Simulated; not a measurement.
Cell and atoms of amorphous Al28O41F2: The frame is taken from the quench, at a set temperature of 300 K (mean kinetic temperature of the stretch 321 K), run with the CHGNet potential and a short-range wall. O and F atoms were pushed apart under 1.9 Å during the dynamics, to hinder bonds among them. The volume is set by the preparation, not predicted. It is a model cell: composition and starting density were chosen by hand, and all elements were melted together. The stretch lasted under a few ps.

```yaml
crystal:
  lattice:
    - [9.19891, 0.00000, 0.00000]
    - [0.00000, 9.19891, 0.00000]
    - [0.00000, 0.00000, 9.19891]
  atoms:
    - { symbol: Al, position: [0.92100, 0.84249, 0.10792] }
    - { symbol: Al, position: [0.20996, 0.11738, 0.31829] }
    - { symbol: Al, position: [0.40188, 0.70984, 0.37565] }
    - { symbol: Al, position: [0.66243, 0.10776, 0.78078] }
    - { symbol: Al, position: [0.22286, 0.38888, 0.71079] }
    - { symbol: Al, position: [0.70117, 0.36454, 0.29461] }
    - { symbol: Al, position: [0.19609, 0.25222, 0.08155] }
    - { symbol: Al, position: [0.16132, 0.91344, 0.54809] }
    - { symbol: Al, position: [0.00595, 0.36273, 0.46452] }
    - { symbol: Al, position: [0.27905, 0.87536, 0.09853] }
    - { symbol: Al, position: [0.87492, 0.86513, 0.76642] }
    - { symbol: Al, position: [0.04136, 0.60633, 0.91856] }
    - { symbol: Al, position: [0.54732, 0.53248, 0.63876] }
    - { symbol: Al, position: [0.00852, 0.16404, 0.77790] }
    - { symbol: Al, position: [0.53161, 0.10324, 0.42322] }
    - { symbol: Al, position: [0.86783, 0.03680, 0.34063] }
    - { symbol: Al, position: [0.34962, 0.39310, 0.39134] }
    - { symbol: Al, position: [0.83720, 0.43937, 0.73610] }
    - { symbol: Al, position: [0.82893, 0.66247, 0.43226] }
    - { symbol: Al, position: [0.86696, 0.19522, 0.04516] }
    - { symbol: Al, position: [0.49742, 0.35522, 0.89649] }
    - { symbol: Al, position: [0.62371, 0.84457, 0.62243] }
    - { symbol: Al, position: [0.35434, 0.55160, 0.06082] }
    - { symbol: Al, position: [0.73215, 0.55512, 0.06695] }
    - { symbol: Al, position: [0.63656, 0.84216, 0.24032] }
    - { symbol: Al, position: [0.13018, 0.65148, 0.29068] }
    - { symbol: Al, position: [0.32994, 0.76248, 0.78485] }
    - { symbol: Al, position: [0.34399, 0.05329, 0.80187] }
    - { symbol: O, position: [0.30786, 0.57775, 0.24180] }
    - { symbol: O, position: [0.49719, 0.15557, 0.86118] }
    - { symbol: O, position: [0.53839, 0.51003, 0.01559] }
    - { symbol: O, position: [0.61017, 0.05072, 0.59934] }
    - { symbol: O, position: [0.86123, 0.25007, 0.35653] }
    - { symbol: O, position: [0.22659, 0.78163, 0.42712] }
    - { symbol: O, position: [0.31578, 0.92917, 0.66693] }
    - { symbol: O, position: [0.52758, 0.30327, 0.36511] }
    - { symbol: O, position: [0.24641, 0.64489, 0.93356] }
    - { symbol: O, position: [0.82692, 0.14780, 0.85914] }
    - { symbol: O, position: [0.34267, 0.90336, 0.92325] }
    - { symbol: O, position: [0.19672, 0.29911, 0.27188] }
    - { symbol: O, position: [0.32816, 0.36581, 0.01790] }
    - { symbol: O, position: [0.94564, 0.29243, 0.64119] }
    - { symbol: O, position: [0.40203, 0.44192, 0.74722] }
    - { symbol: O, position: [0.06490, 0.47435, 0.77245] }
    - { symbol: O, position: [0.01940, 0.98254, 0.69951] }
    - { symbol: O, position: [0.43658, 0.81171, 0.20326] }
    - { symbol: O, position: [0.69694, 0.91117, 0.80741] }
    - { symbol: O, position: [0.65028, 0.35362, 0.75879] }
    - { symbol: O, position: [0.50132, 0.70619, 0.70199] }
    - { symbol: O, position: [0.25413, 0.06789, 0.14061] }
    - { symbol: O, position: [0.73657, 0.32542, 0.09501] }
    - { symbol: O, position: [0.03493, 0.23070, 0.97868] }
    - { symbol: O, position: [0.88420, 0.02904, 0.13772] }
    - { symbol: O, position: [0.00623, 0.56279, 0.41373] }
    - { symbol: O, position: [0.73517, 0.54397, 0.26961] }
    - { symbol: O, position: [0.81952, 0.79101, 0.59963] }
    - { symbol: O, position: [0.42781, 0.54526, 0.48689] }
    - { symbol: O, position: [0.72710, 0.76088, 0.08300] }
    - { symbol: O, position: [0.75086, 0.51947, 0.57381] }
    - { symbol: O, position: [0.97198, 0.79013, 0.92553] }
    - { symbol: O, position: [0.34989, 0.07581, 0.43272] }
    - { symbol: O, position: [0.21493, 0.19739, 0.77080] }
    - { symbol: O, position: [0.58127, 0.76637, 0.43067] }
    - { symbol: O, position: [0.67218, 0.01708, 0.30970] }
    - { symbol: O, position: [0.86269, 0.81597, 0.31605] }
    - { symbol: O, position: [0.06029, 0.02739, 0.40838] }
    - { symbol: O, position: [0.84012, 0.53226, 0.90349] }
    - { symbol: O, position: [0.19515, 0.37124, 0.51678] }
    - { symbol: O, position: [0.11364, 0.80570, 0.15943] }
    - { symbol: F, position: [0.15474, 0.72255, 0.69906] }
    - { symbol: F, position: [0.04838, 0.53936, 0.13015] }
```

All values below come from PBE, scalar-relativistic without spin-orbit coupling (plane waves to 420 eV, PAW). Sampling: the zone centre alone; Fermi-Dirac width 0.02 eV; no spin polarisation.

Q: What static pressure (without the ions' kinetic part) does the frame have on this sampling and cutoff?

A: 0.22 GPa

Q: Give the forces on the atoms.

A: 
```csv
atom,Fx,Fy,Fz
Al1,-0.80,-0.61,0.37
Al2,-0.36,-2.04,1.41
Al3,0.36,-0.14,0.63
Al4,-0.33,0.06,-0.83
Al5,-0.30,-0.59,-0.16
Al6,0.95,-2.27,-0.80
Al7,-0.01,-0.77,-1.03
Al8,-0.71,0.67,1.48
Al9,-0.61,-0.02,0.26
Al10,0.94,1.26,0.19
Al11,1.69,-0.14,0.39
Al12,0.27,-0.77,-0.86
Al13,0.71,-2.22,0.26
Al14,0.85,0.09,-0.39
Al15,1.38,0.44,0.66
Al16,0.87,-0.09,-0.67
Al17,-0.85,0.64,0.10
Al18,-0.37,-1.35,-0.71
Al19,-0.78,-0.92,1.33
Al20,-2.04,-0.15,-0.34
Al21,0.67,-0.33,-0.82
Al22,0.74,0.07,0.27
Al23,1.04,-0.67,-1.27
Al24,-1.54,-0.04,-0.70
Al25,-0.02,-1.55,0.02
Al26,-1.04,1.14,0.10
Al27,-0.93,-0.27,-0.19
Al28,-0.26,1.73,0.56
O29,-0.35,-1.10,1.80
O30,-0.92,0.02,0.89
O31,1.10,1.38,0.31
O32,-0.53,0.05,-1.62
O33,0.30,0.49,0.44
O34,0.09,-1.51,-1.17
O35,0.34,-0.58,-1.08
O36,0.16,-1.08,0.00
O37,0.51,0.20,0.81
O38,0.66,0.05,0.37
O39,0.04,-0.04,0.12
O40,-0.17,0.89,-0.40
O41,-0.26,-0.84,-0.33
O42,-0.78,-0.27,-0.75
O43,-0.71,0.06,-0.20
O44,-0.12,1.24,1.45
O45,0.08,0.15,-0.17
O46,0.25,0.47,-0.37
O47,-1.03,0.45,-0.25
O48,0.63,0.56,0.29
O49,0.21,1.36,0.87
O50,-0.41,0.22,-0.81
O51,-0.17,0.18,1.35
O52,2.37,0.80,0.69
O53,0.67,0.45,0.53
O54,-0.66,-0.61,-0.13
O55,0.38,1.42,0.46
O56,-0.43,-0.78,-1.14
O57,-0.22,-0.70,-1.40
O58,0.45,-0.18,0.67
O59,-0.47,0.98,-0.76
O60,-0.50,0.10,-0.74
O61,-0.22,0.14,-0.23
O62,-0.41,-0.08,0.03
O63,0.76,1.29,-0.10
O64,-1.62,1.67,0.78
O65,0.17,0.84,-0.54
O66,-0.03,0.56,0.01
O67,0.66,0.98,1.37
O68,1.04,-0.25,0.45
O69,-0.47,-0.80,0.90
F70,0.32,0.44,-0.61
F71,-0.26,0.22,-1.06
```
(forces in eV/Å)
